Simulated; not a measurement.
Starting geometry of a relaxation of a model of amorphous Ti20O43Sc2, as a machine-learned potential (CHGNet) left it. It is a model cell: composition and starting density were chosen by hand, and all elements were melted together.

```
CELL_PARAMETERS angstrom
      9.28466     0.00000     0.00000
      0.00000     9.28466     0.00000
      0.00000     0.00000     9.28466
ATOMIC_POSITIONS crystal
  Ti 0.11153 0.52490 0.47592
  Ti 0.90833 0.15237 0.83186
  Ti 0.57323 0.30536 0.13981
  Ti 0.47632 0.46574 0.41300
  Ti 0.00388 0.27610 0.17760
  Ti 0.02118 0.53196 0.79517
  Ti 0.98167 0.82105 0.29920
  Ti 0.23640 0.51513 0.13106
  Ti 0.52002 0.14820 0.86971
  Ti 0.82486 0.37048 0.56853
  Ti 0.83310 0.56901 0.13685
  Ti 0.08560 0.84167 0.97873
  Ti 0.27187 0.04721 0.13922
  Ti 0.72558 0.06690 0.37140
  Ti 0.64475 0.54404 0.86259
  Ti 0.34726 0.43431 0.77792
  Ti 0.01841 0.12132 0.48951
  Ti 0.74914 0.86538 0.02805
  Ti 0.50680 0.82442 0.77104
  Ti 0.43474 0.85480 0.43937
  O  0.23611 0.97686 0.93749
  O  0.19886 0.46114 0.92744
  O  0.26388 0.48642 0.35463
  O  0.22685 0.69588 0.09472
  O  0.03139 0.48090 0.17713
  O  0.00825 0.34475 0.45438
  O  0.03276 0.07087 0.69155
  O  0.45358 0.44864 0.18895
  O  0.90473 0.94719 0.92121
  O  0.93555 0.75004 0.09634
  O  0.37426 0.94050 0.27259
  O  0.19825 0.22720 0.18918
  O  0.20690 0.09168 0.48640
  O  0.50293 0.66454 0.42963
  O  0.76365 0.37693 0.13860
  O  0.57261 0.92069 0.93819
  O  0.74324 0.94907 0.19812
  O  0.19175 0.50530 0.65770
  O  0.67761 0.75408 0.71808
  O  0.69292 0.47536 0.69040
  O  0.98869 0.21420 0.99613
  O  0.34484 0.84005 0.61808
  O  0.79024 0.17644 0.54513
  O  0.86157 0.53855 0.91779
  O  0.90794 0.15490 0.29599
  O  0.10524 0.71320 0.39828
  O  0.94557 0.33604 0.73882
  O  0.48271 0.02964 0.71358
  O  0.71407 0.17008 0.84958
  O  0.62014 0.91573 0.46355
  O  0.43258 0.40568 0.58772
  O  0.07800 0.72076 0.82667
  O  0.45626 0.15056 0.06180
  O  0.82388 0.67263 0.31765
  O  0.67206 0.66886 0.04545
  O  0.45288 0.62483 0.82232
  O  0.53892 0.37873 0.91848
  O  0.59288 0.19954 0.31133
  O  0.92913 0.57629 0.59616
  O  0.09916 0.94613 0.17894
  O  0.91967 0.94042 0.44599
  O  0.33485 0.23440 0.79229
  O  0.68402 0.45361 0.43010
  Sc 0.72651 0.66403 0.51583
  Sc 0.25745 0.04277 0.69812
```

These are PBE, scalar-relativistic without spin-orbit coupling (plane waves to 420 eV, PAW) values and carry that method's errors. Sampling: the zone centre alone; Fermi-Dirac width 0.02 eV; no spin polarisation. The cell may change its shape at fixed volume.

Bonds are counted up to Ti-Ti 3.12 Å, Ti-O 2.58 Å, Ti-Sc 3.27 Å, O-O 1.58 Å, O-Sc 2.60 Å, Sc-Sc 3.41 Å. Two cations that share two anions don't count as bonded, nor two that share one unless they lie closer than Ti-Ti 3.04 Å, Ti-Sc 3.18 Å, Sc-Sc 3.32 Å.

Task: What does the relaxation do?

Result: The energy falls by 15 meV/atom in 17 steps, and the largest force component goes from 0.63 to 0.026 eV/Å. Self-consistency was reached. Stress components of up to 0.7 GPa stay. Mean coordination at one set of cut-offs (metal atoms count anions alone where O, N, F or Cl are present): Ti 5.40 to 5.45, O 2.81 to 2.84, Sc 6.50 to 6.50.

Task: Which 12 atoms move most, and how (Å, apart from the cell's own change and a common shift)?

Result: 
```
atom     dx     dy     dz
----  -----  -----  -----
Ti15   0.13   0.04  -0.10
O26   -0.07   0.06   0.14
Ti6   -0.09   0.09  -0.10
O22    0.13  -0.04   0.08
Ti16   0.02  -0.02   0.14
O50    0.05  -0.12  -0.03
Ti4   -0.09  -0.03   0.09
O23   -0.06  -0.09   0.06
O33   -0.01   0.12   0.01
Ti14   0.04  -0.09  -0.07
O46    0.11   0.04   0.01
Ti5   -0.04  -0.03  -0.11
```
